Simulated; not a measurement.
A dielectric-response calculation of zinc-blende MgS (F-43m, 2 atoms in the cell; the stable phase is rock salt) with the program.

Computed with LDA (PW92), default PAW files made with PBE (plane waves).

```
CELL_PARAMETERS angstrom
      0.00000     2.84729     2.84729
      2.84729     0.00000     2.84729
      2.84729     2.84729     0.00000
ATOMIC_POSITIONS crystal
  Mg 0.00000 0.00000 0.00000
  S  0.75000 0.75000 0.75000
```

Reference input (self-consistent single point, DFT, LDA (PW92), plane waves, default PAW files made with PBE): basis.ecutwfc = 420 eV; kpoints.mp_grid.grid = 8 8 8; hamiltonian.xc = lda; hamiltonian.pseudopotentials = {kind: paw} (the program's default PAW files); scf.occupations.method = fixed. This run's input differs from it in these lines:

Input:
```diff
@@ -13,3 +13,4 @@
   mp_grid:
-    grid: [8, 8, 8]
+    grid: [10, 10, 10]
+    shift: [0.5, 0.5, 0.5]
 hamiltonian:
@@ -21,6 +22,4 @@
     method: fixed
-output:
-  forces: true
-  eigenvalues: true
-  stress: true
+dielectric:
+  field_mesh: kpoints
```

The program printed (abridged):

```
SCF iter   1: F=—  HF=-2773.989493 eV  |F-HF|=—  |Δ(HF+E_count)|=         —  Δρ=5.89e-3  dr2=1.22e-2  ethr=1.77e-3  ⟨swp⟩=5.3  Hψ=18003  notcnv=0  defer=547
all-band conjugate gradients solve this SCF's bands
preconditioner: auto → none
SCF iter   2: F=—  HF=-2773.982341 eV  |F-HF|=—  |Δ(HF+E_count)|=   7.15e-3  Δρ=2.34e-3  dr2=1.29e-3  ethr=7.62e-5  ⟨swp⟩=3.0  Hψ=8212  notcnv=0  defer=548
SCF iter   3: F=—  HF=-2773.981720 eV  |F-HF|=—  |Δ(HF+E_count)|=   6.21e-4  Δρ=4.46e-4  dr2=9.16e-5  ethr=8.08e-6  ⟨swp⟩=2.0  Hψ=6050  notcnv=0  defer=548
SCF iter   4: F=—  HF=-2773.981694 eV  |F-HF|=—  |Δ(HF+E_count)|=   2.58e-5  Δρ=1.13e-4  dr2=4.09e-6  ethr=5.72e-7  ⟨swp⟩=2.0  Hψ=3998  notcnv=0  defer=538
SCF iter   5: F=—  HF=-2773.981694 eV  |F-HF|=—  |Δ(HF+E_count)|=   4.85e-7  Δρ=1.33e-5  dr2=9.74e-8  ethr=2.55e-8  ⟨swp⟩=2.0  Hψ=4400  notcnv=0
SCF iter   6: F=—  HF=-2773.981693 eV  |F-HF|=—  |Δ(HF+E_count)|=   1.78e-7  Δρ=2.82e-6  dr2=2.88e-9  ethr=6.08e-10  ⟨swp⟩=2.0  Hψ=4112  notcnv=0
SCF iter   7: F=-2773.981693 eV  HF=-2773.981693 eV  |F-HF|=1.23e-11  |Δ(HF+E_count)|=  1.38e-10  Δρ=2.57e-7  dr2=2.63e-11  ethr=1.00e-12  ⟨swp⟩=2.8  Hψ=14008  notcnv=0
SCF 1 converged in 7 iterations: F = -2773.981693 eV  dr2 = 2.63e-11
DFPT response loops at Γ: preconditioner auto → none (the input reference at scf.mixing.eps_inf says where Resta's filter doesn't serve); β = 0.50 …
Free energy (F): -2773.981693 eV
Internal energy: -2773.981693 eV  (E = F + TS)
E sigma→0 (E₀):  -2773.981693 eV
Fermi energy:    2.767397 eV
--- Dielectric response (ions clamped): 1 representative field direction + reference, on 275 of 1000 k-points (Σ response iterations 6) ---
  k mesh reduced under 2 symmetry operations, with k and −k counted as one. Each operation leaves every solved perturbation unchanged …
  ε∞ (high-frequency dielectric tensor):
        4.184585     0.000000    -0.000000
   [... lines left out ...]
        4.184585     0.000054     0.000054
        0.000054     4.184585     0.000054
        0.000054     0.000054     4.184585
  k-mesh period / interband length: 40.3 Å / 2.03 Å = 19.82 at k = (0.0500, 0.0500, 0.0500), direct gap 3.245 eV — 14 or more, which is no proof of convergence
```

The run converged in 7 iterations. 

Summary of the result:
- Free energy E − TS (on the zero of these files) = -2773.9817 eV
- Top of the valence band (on the code's own zero) = 2.77 eV
- Gap on the k-point mesh = 3.25 eV
- ε∞ at this k-point mesh, which may be far from converged in small-gap cells (xx, yy, zz) = 4.18, 4.18, 4.18
- Born charges at this mesh (mean of the diagonal, e) = Mg 1.90, S -1.90

The starting cell comes from a database of computed structures (which also holds hypothetical and non-ambient phases and stackings), without a prior relaxation at this level. Its lattice was rescaled by up to half a per cent. The shifted mesh does not hold Γ, so a gap read on it misses any band edge there.

The mesh has a lower symmetry than the crystal, so small forces and shears that the space group forbids can appear.

Here the effect on ε∞ is tiny: as solved, its off-diagonal elements are 0.00005 where cubic symmetry asks for zero. The first tensor printed is the mean over the crystal's operations.

Cost on one core of a shared machine: roughly 40 s.
